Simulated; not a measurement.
Start from Mo in the bcc (W type) structure (space group Im-3m, No. 229; a = 3.130 Å).

Perturbation: Cr replaces 33.3 % of the Mo, ordered in a cell of 3 atoms (starting symmetry P-3m1) and fully relaxed.

The other end (x = 1) is Cr in the bcc (W type) structure (space group Im-3m, No. 229; non-magnetic): 11.14 Å³/atom, gap zero.

Levels (PAW): PBEsol (420 eV, spin-orbit coupling left out); r2SCAN (500 eV, no spin-orbit coupling).

The geometry is relaxed with PBEsol.

* **PBEsol pressure**: 0.0 GPa

Task: What does r2SCAN give at this geometry for the pressure?

Result: The pressure goes from zero to 5.4 GPa.

Single points use the geometry relaxed with PBEsol. Their cutoffs differ, which shifts pressures a little. These are small ordered cells, not random alloys; other orderings at the same x differ. Whether these cells are dynamically stable was not tested. Starting moments died away, wholly or in part, for x(Cr) = 0.333, 3 atoms, P-3m1 and Mo → Cr; another magnetic solution may exist. All final runs are without spin polarisation. Real Cr is antiferromagnetic at low temperature and ambient pressure, an order that this cell doesn't hold.
